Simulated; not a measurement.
We consider antifluorite Rb2S, described by HSE06-D3(BJ) (plane waves, PAW).

Settings: plane-wave cutoff 460 eV, 6×6×6 k mesh, Fermi–Dirac smearing 0.01 eV, scalar-relativistic PAW data made under PBE.

Energies at three volumes about the minimum:

| V (Å³/atom) | E − E_lowest (meV/atom) |
|---|---|
| 35.563 | 1.42 |
| 36.278 | 0.00 |
| 37.386 | 1.29 |

Task: Fit a parabola by hand: where is the minimum, what lattice constant follows, and what is the bulk modulus?

Result: Slopes: (0.00 − 1.42)/(36.278 − 35.563) = -1.986 and (1.29 − 0.00)/(37.386 − 36.278) = 1.164 meV/Å³. Curvature E″ = 2 × (1.164 − (-1.986))/(37.386 − 35.563) = 3.456 meV/Å⁶. From the middle of the first interval, the slope vanishes at V0 = 35.9205 − (-1.986)/3.456 = 36.495 Å³/atom. B = V0 E″ = 36.495 × 3.456 meV/Å³ × 0.1602 GPa per meV/Å³ = 20.2 GPa. With 12 atoms in the cube, a = (12 × 36.495)^(1/3) = 7.594 Å. The full Birch–Murnaghan fit to all volumes gives V0 = 36.475 Å³/atom and B0 = 20.0 GPa.
